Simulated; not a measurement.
Unnamed-code run on BiIO (P4/nmm, 6 atoms in the cell): self-consistent single point

Computed with PBEsol, PAW files made with PBE (plane waves; the unnamed code).

This input was run:

Unnamed-code input:
```yaml
crystal:
  lattice:
    - [4.077887, 0.000000, 0.000000]
    - [0.000000, 4.077887, 0.000000]
    - [0.000000, 0.000000, 9.781549]
  atoms:
    - { symbol: Bi, position_ang: [0.000000, 2.038943, 8.542129] }
    - { symbol: Bi, position_ang: [2.038943, 0.000000, 1.239420] }
    - { symbol: I, position_ang: [2.038943, 0.000000, 6.656246] }
    - { symbol: I, position_ang: [0.000000, 2.038943, 3.125303] }
    - { symbol: O, position_ang: [0.000000, 0.000000, 0.000000] }
    - { symbol: O, position_ang: [2.038943, 2.038943, 0.000000] }
kpoints:
  mp_grid: { grid: [5, 5, 3] }
hamiltonian:
  xc: pbesol
  pseudopotentials: { paw: { folder: ./paw }, kind: paw }
scf:
  occupations: { method: fixed }
output:
  forces: true
  eigenvalues: true
  stress: true
```

Output, abridged:

```
WARN basis.ecutwfc = 420 eV, the default
WARN dft: RAYON_NUM_THREADS=1 ignored (pool sized by the plan → 1); use --threads N
Pseudopotentials: kind: paw
Pseudopotential: Bi, paw, valence charge 15
Pseudopotential: I, paw, valence charge 17
Pseudopotential: O, paw, valence charge 6
Crystal: 6 atoms, lattice volume = 162.659 Å³
Basis set: ecut = 420 eV, 3201 PW (Γ), exchange–correlation on 60×60×144 points (8 copies of the dense FFT grid, shifted against one another)
Bands: 46, of which v1, the nominal top of the filled ones, is band 38 counted from 1 (37 counted from 0)
Symmetry: 16 space group operations
Space group: P4/nmm (ITA 129), of the structure as read, at distance tolerance 5.5e-5 Å
k-points: 12 of 75
PAW frozen core: Bi, regenerated for the run's functional, and the local potential with it
PAW frozen core: I, regenerated for the run's functional, and the local potential with it
PAW frozen core: O, regenerated for the run's functional, and the local potential with it
Initial density: superposition of atomic densities (chi_scale 0.1, normalization cell, long waves kept (reshape's long-wave potential 0.21 eV rms))
Initial wavefunctions: pseudopotential atomic-orbital guess
Eigensolver: davidson
Functional: x = pbesol(κ = 0.804, μ = 0.12345679012345678), c = pbesol(β = 0.046)
SCF iter   1: F=—  HF=-40476.529189 eV  |F-HF|=—  |Δ(HF+E_count)|=         —  Δρ=3.39e-2  dr2=2.32e0  ethr=3.10e-3  ⟨swp⟩=5.0  Hψ=1913  notcnv=0  defer=63
all-band conjugate gradients solve this SCF's bands
preconditioner: auto → Resta (q_TF=auto, 2.403 Å⁻¹)
SCF iter   2: F=—  HF=-40476.300927 eV  |F-HF|=—  |Δ(HF+E_count)|=   2.28e-1  Δρ=2.24e-2  dr2=1.03e0  ethr=3.06e-3  ⟨swp⟩=2.6  Hψ=1116  notcnv=0  defer=69
SCF iter   3: F=—  HF=-40476.192281 eV  |F-HF|=—  |Δ(HF+E_count)|=   1.09e-1  Δρ=1.13e-2  dr2=1.73e-1  ethr=1.36e-3  ⟨swp⟩=2.2  Hψ=836  notcnv=0  defer=65
SCF iter   4: F=—  HF=-40476.194949 eV  |F-HF|=—  |Δ(HF+E_count)|=   2.67e-3  Δρ=4.18e-3  dr2=2.25e-2  ethr=2.28e-4  ⟨swp⟩=2.0  Hψ=575  notcnv=0  defer=71
SCF iter   5: F=—  HF=-40476.198289 eV  |F-HF|=—  |Δ(HF+E_count)|=   3.34e-3  Δρ=8.43e-4  dr2=9.22e-4  ethr=2.96e-5  ⟨swp⟩=3.0  Hψ=878  notcnv=0  defer=72
SCF iter   6: F=—  HF=-40476.198519 eV  |F-HF|=—  |Δ(HF+E_count)|=   2.30e-4  Δρ=1.57e-4  dr2=6.68e-5  ethr=1.21e-6  ⟨swp⟩=3.0  Hψ=884  notcnv=0  defer=72
SCF iter   7: F=—  HF=-40476.198542 eV  |F-HF|=—  |Δ(HF+E_count)|=   2.30e-5  Δρ=3.26e-5  dr2=2.24e-6  ethr=8.80e-8  ⟨swp⟩=2.0  Hψ=690  notcnv=0  defer=41
SCF iter   8: F=—  HF=-40476.198545 eV  |F-HF|=—  |Δ(HF+E_count)|=   3.61e-6  Δρ=9.96e-6  dr2=2.04e-7  ethr=2.94e-9  ⟨swp⟩=2.0  Hψ=703  notcnv=0  defer=44
SCF iter   9: F=-40476.198546 eV  HF=-40476.198546 eV  |F-HF|=1.24e-8  |Δ(HF+E_count)|=   3.70e-7  Δρ=1.82e-6  dr2=7.33e-9  ethr=1.32e-10  ⟨swp⟩=14.7  Hψ=3066  notcnv=0
SCF 1 converged in 9 iterations: F = -40476.198546 eV  dr2 = 7.33e-9
SCF converged after 9 iterations
Free energy (F): -40476.198546 eV
Harris-Foulkes:  -40476.198546 eV  (|F-HF|=1.24e-8)
Internal energy: -40476.198546 eV  (E = F + TS)
E sigma→0 (E₀):  -40476.198546 eV
Fermi energy:    6.896337 eV
--- Per-component energies (eV) ---
  E_band       = -1001.760177
  E_kinetic    = 1150.325529
  E_local      = -8850.206123  (includes V_loc(G=0)·N_el)
  E_nonlocal   = 1162.561768
  E_hartree    = 3761.803983
  E_xc         = -657.491993
  E_vxc        = -665.599898  (∫ρ·V_xc dr)
  E_paw        = -30731.877045  (= ΣΔE_a)
  E_vpaw       = -1322.446076  (= ΣTr[D̂ρ^β])
  E_aug_tail   = -0.002956  (compensation charges beyond the density's cutoff)
  E_ewald      = -6312.386145
  E_core_change = 1.074436  (= ΣΔE_core)
  E_smearing   = -0.000000  (= −TS)
  E_closure    = -0.000000  (closes the sum)
  Σ components = -40476.198546   (vs F -40476.198546, Δ=0.00e0)
--- Forces (eV/Å), atoms counted from 1 ---
  atom   1  Bi     0.00000000     0.00000000     0.43299847
  atom   2  Bi     0.00000000     0.00000000    -0.43299847
  atom   3  I      0.00000000     0.00000000     0.32913404
  atom   4  I      0.00000000     0.00000000    -0.32913404
  atom   5  O     -0.00000000     0.00000000     0.00000000
  atom   6  O     -0.00000000     0.00000000     0.00000000
  max |Σ_I F_I| component: 2.17e-19 eV/Å
--- Stress (GPa, compression-positive) ---
       -4.760981       0.000000       0.000000
        0.000000      -4.760981       0.000000
        0.000000       0.000000      -3.482149
  P = ⅓ Tr σ = -4.3347 GPa (-43.347 kbar)
  The stress holds the Pulay correction. Without it, at fixed plane waves, as pw.x and ABINIT print it: P = -4.4350 GPa
--- Band table (eV; the first three rows and the last of 12) ---
  k-point 0: bands = ["-36.6278", "-36.6278", "-36.6278", "-36.6278", "-36.6197", "-36.6197", "-36.6196", "-36.6196", "-36.6169", "-36.6169", "-15.7595", "-15.6414", "-15.6414", "-15.6413", "-15.6171", "-15.6105", "-15.5904", "-15.5887", "-15.5887", [...]
  k-point 1: bands = ["-36.6278", "-36.6278", "-36.6278", "-36.6278", "-36.6197", "-36.6197", "-36.6196", "-36.6196", "-36.6169", "-36.6169", "-15.7595", "-15.6414", "-15.6414", "-15.6413", "-15.6171", "-15.6105", "-15.5904", "-15.5887", "-15.5887", [...]
  k-point 2: bands = ["-36.6279", "-36.6279", "-36.6275", "-36.6275", "-36.6198", "-36.6197", "-36.6197", "-36.6196", "-36.6168", "-36.6168", "-15.7517", "-15.6397", "-15.6391", "-15.6292", "-15.6266", "-15.6096", "-15.6064", "-15.5984", "-15.5780", [...]
  k-point 11: bands = ["-36.6282", "-36.6282", "-36.6263", "-36.6263", "-36.6199", "-36.6199", "-36.6198", "-36.6198", "-36.6164", "-36.6164", "-15.7528", "-15.7415", "-15.6202", "-15.6161", "-15.5961", "-15.5904", "-15.5857", "-15.5811", [...]
```

The run converged in 9 iterations.

The starting cell comes from a database of computed structures (which also holds hypothetical and non-ambient phases and stackings), without a prior relaxation at this level. Its lattice was rescaled by a random factor within 2.5 % of one. Spin-orbit coupling is off. With a pressure of about -4 GPa the cell is away from its equilibrium volume at this level. The unnamed code's pressure includes its estimate of the finite-basis (Pulay) stress.
